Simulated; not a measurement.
## SrO: response to strain

Take SrO in the rock salt structure (space group Fm-3m, No. 225; a = 5.195 Å) as the base. Axes: x, y, z lie along the cube axes.

Strains are applied to the cell and any free atomic positions relax; under stress the whole cell relaxes.

The values are results of PBE, PAW, 420 eV (no spin-orbit coupling), not measurements.

Notes on the quantities. energy relative to the base: free energy F.

```json
[
 {"case": "base", "energy relative to the base": "0 meV/atom", "gap character": "indirect, Γ → X", "band gap": "3.33 eV"},
 {"case": "isotropic strain −4.77 %", "energy relative to the base": "+112 meV/atom", "gap character": "direct at X", "band gap": "3.20 eV"},
 {"case": "isotropic strain +1.33 %", "energy relative to the base": "+7.0 meV/atom", "gap character": "indirect, Γ → X", "band gap": "3.34 eV"},
 {"case": "isotropic strain +2.60 %", "energy relative to the base": "+26 meV/atom", "gap character": "direct at Γ", "band gap": "3.28 eV"},
 {"case": "isotropic strain +4.38 %", "energy relative to the base": "+69 meV/atom", "gap character": "direct at Γ", "band gap": "2.96 eV"},
 {"case": "uniaxial stress, 5 GPa compression along z", "energy relative to the base": "+7.7 meV/atom", "gap character": "indirect, Γ → M", "band gap": "3.14 eV"},
 {"case": "uniaxial stress, 8 GPa compression along z", "energy relative to the base": "+18 meV/atom", "gap character": "indirect, Γ → M", "band gap": "3.04 eV"},
 {"case": "tensor shear ε_yz = +2.01 %", "energy relative to the base": "___", "gap character": "indirect, Γ → X", "band gap": "___"},
 {"case": "uniaxial stress, 1 GPa tension along z", "energy relative to the base": "+0.4 meV/atom", "gap character": "indirect, Γ → X", "band gap": "3.31 eV"},
 {"case": "tensor shear ε_xy = −0.88 %", "energy relative to the base": "+0.9 meV/atom", "gap character": "indirect, Γ → X", "band gap": "3.30 eV"}
]
```

### Question
Complete the table.

### Answer

- tensor shear ε_yz = +2.01 %, energy relative to the base: +4.8 meV/atom
- tensor shear ε_yz = +2.01 %, band gap: 3.27 eV

Beyond what the load breaks, stability against distortions was not tested. k-point labels follow each cell's own Brillouin zone.
